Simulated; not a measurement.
This concerns the formation energy of HC (R-3) from the elements. Reaction: C (graphite) + 1/2 H2 (gas) → HC (R-3). Negative: the products are lower in energy. The value is per atom of the solid.

HC (R-3), 16 atoms in the cell; this is solid cubane, a molecular crystal with one C8H8 cage in the cell, built by hand, k-point mesh 8×8×8 on the run's own vectors.
```
CH
1.0
    3.11745     1.79986     3.88256
   -3.11745     1.79986     3.88256
    0.00000    -3.59972     3.88256
C H
8 8
Cartesian
  0.29991   2.35508   7.31219
  2.18951   0.91781   4.33550
  1.88960  -1.43727   7.31219
  0.00000   0.00000  10.28897
 -2.18951  -0.91781   7.31219
 -1.88960   1.43727   4.33550
  0.00000   0.00000   1.35871
 -0.29991  -2.35508   4.33550
  0.54583   1.35318   6.94729
  1.44480   0.20388   4.70039
  0.89897  -1.14929   6.94729
  0.00000   0.00000   9.19596
 -1.44480  -0.20388   6.94729
 -0.89897   1.14929   4.70039
  0.00000   0.00000   2.45173
 -0.54583  -1.35318   4.70039
```

C (graphite, P6₃/mmc), 4 atoms in the cell, k-point mesh 18×18×6 on the run's own vectors. Conventional cell: a = b = 2.4650 Å, c = 6.7419 Å, α = β = 90.00°, γ = 120.00°.

An isolated H2 molecule (singlet) in a box of 11 × 11 × 13 Å.

Computed with an electronic-structure code (plane waves, PAW), the program's default PAW set, cutoff 420 eV, 500 eV for r2SCAN. The structures are at rest with PBE+D3(BJ); other levels are single points on them. HSE06 runs on coarser k-point meshes, mended by the PBE difference between the two meshes. Some cells are metallic or hold partly filled levels, where a hybrid on a coarse mesh is less sure. Neutral cells; Fermi-Dirac smearing of at most 0.05 eV in the solids, energies taken to zero width. The lattices are those relaxed with PBE+D3(BJ), so at other levels the solids can be strained, which adds to the spread. A dispersion term (D3(BJ), or D4 for r2SCAN) was computed beside these levels and is taken off wherever the name lacks it. Static lattices, no vibrational contributions. No structure search was made; lower ones may exist.

Q: Predict the value from r2SCAN+D4.

A: 0.33 eV/atom, for C (graphite) + 1/2 H2 (gas) → HC (R-3).

Q: How does the value move with the functional?

A: 
```tsv
Method	value (eV/atom)	less r2SCAN+D4
PBE	0.29	-0.04
PBE+D3(BJ)	0.30	-0.03
HSE06	0.28	-0.05
```

The levels span 0.05 eV/atom, from HSE06 (0.28) to r2SCAN+D4 (0.33).

The program is a code for electronic structure.
